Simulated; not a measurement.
Data:

```
CELL_PARAMETERS angstrom
     -1.40689     2.56973     2.56973
      2.56973    -1.40689     2.56973
      2.56973     2.56973    -1.40689
ATOMIC_POSITIONS crystal
  Tl 0.00000 0.00000 0.00000
  Br 0.50000 0.50000 0.50000
```

Method: PBEsol with spin-orbit coupling, rigid bands (plane waves, PAW). Condition of this run: uniaxial stress along [111] of 2 GPa (compression positive) (the target of the relaxation). How the cell was made: cell and atoms relaxed with PBEsol, then loaded as said.

What conductivity effective mass do dilute holes have at 300 K?

0.32 mₑ, from the conductivity averaged over directions. Under this stress the holes are clearly lighter along [111] than across it.

Predict the electron conductivity mass (n e² τ/σ) at 300 K, by direction if it differs.

0.29 mₑ.

And the band gap?

0.77 eV at this level; semilocal functionals usually fall short of the measured gap.

Rigid bands, one relaxation time for all states, no polarons.
